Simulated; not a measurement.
The parent structure is InAgTe₂ in the chalcopyrite structure (space group I-42d, No. 122; a = 6.4319 Å, c = 12.7658 Å). Axes: x, y, z lie along a, b, c of the conventional cell.

Structures relaxed with PBEsol, no SOC.

Base:

Simulated powder pattern, Cu Kα, λ = 1.54184 Å (kinematic, ideal powder, no thermal factors, no anomalous dispersion; the 8 strongest lines at most, above 2 %, up to 2θ = 90°):

| 2θ (°) | I/Imax (%) | hkl |
|---|---|---|
| 24.03 | 100 | (112) |
| 39.63 | 26 | (220) |
| 39.79 | 52 | (204) |
| 46.88 | 32 | (312) |
| 47.16 | 16 | (116) |
| 57.30 | 8.7 | (400) |
| 63.25 | 13 | (316) |
| 72.02 | 17 | (424) |

Modification: uniaxial strain ε_zz = +3.00 %, all other strain components held at zero, atoms relaxed at fixed cell.

After the change:

Simulated powder pattern, Cu Kα, λ = 1.54184 Å (kinematic, ideal powder, no thermal factors, no anomalous dispersion; the 8 strongest lines at most, above 2 %, up to 2θ = 90°):

```tsv
2θ (°)	I/Imax (%)	hkl
23.79	100	(112)
39.19	53	(204)
39.63	26	(220)
45.97	17	(116)
46.75	32	(312)
62.28	13	(316)
70.72	8.9	(228)
71.62	17	(424)
```

The indices refer to the base's conventional cell; one index is shown for lines that coincide.

No phonon test of stability was made. The final runs are not spin-polarised. Gaps under 0.05 eV, about the width of the smearing, are given as zero.
